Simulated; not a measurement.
We consider spinel CdAl₂O₄, described by r²SCAN (plane waves, PAW).

Settings: plane-wave cutoff 560 eV, 8×8×8 k mesh, Fermi–Dirac smearing 0.01 eV, scalar-relativistic PAW data made under PBE.

The direct gap at Γ against volume; x = 100 ln(V/10.492 Å³). One gap is withheld.

```csv
V (Å³/atom),x,gap (eV)
10.072,-4.09,?
10.282,-2.02,3.526
10.492,0.00,3.418
10.702,1.98,3.310
10.912,3.93,3.204
```

Q: Fit a straight line to the rows shown, give the volume deformation potential and predict the withheld gap.

A: Means of the 4 rows: x̄ = 0.973, ȳ = 3.3645 eV. Σ(x − x̄)(y − ȳ) = -1.0649 and Σ(x − x̄)² = 19.663, so the slope is -0.0542 eV per unit of x, and dE_g/d ln V = -5.4 eV. At x = -4.09: 3.3645 + (-0.0542) × (-4.09 − (0.973)) = 3.639 eV. The run gives 3.637 eV, 0.002 eV below the line.

Spin–orbit coupling is not included.
